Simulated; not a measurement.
Response to strain in MgSe

Base system: MgSe in the rock salt structure (space group Fm-3m, No. 225).

```xyz
2
Lattice="0.0000 2.7248 2.7248 2.7248 0.0000 2.7248 2.7248 2.7248 0.0000" Properties=species:S:1:pos:R:3 pbc="T T T"
Mg     0.0000     0.0000     0.0000
Se     2.7248     2.7248     2.7248
```

Cartesian axes are those of the cell as printed.

Strains are applied to the cell and any free atomic positions relax.

Calculations: PBEsol, PAW, 420 eV (no spin-orbit coupling).

Candidates:
(a) tensor shear ε_xy = +0.57 %
(b) tensor shear ε_xy = +1.14 %
(c) tensor shear ε_xy = +1.43 %
(d) tensor shear ε_xy = +1.71 %

Base values:

| Property | Value |
|---|---|
| Band gap | 1.78 eV |

Task: Order them by band gap, highest first.

Result: (a) tensor shear ε_xy = +0.57 % (1.72 eV), (b) tensor shear ε_xy = +1.14 % (1.65 eV), (c) tensor shear ε_xy = +1.43 % (1.61 eV), (d) tensor shear ε_xy = +1.71 % (1.57 eV)

Whether these cells are dynamically stable was not tested.
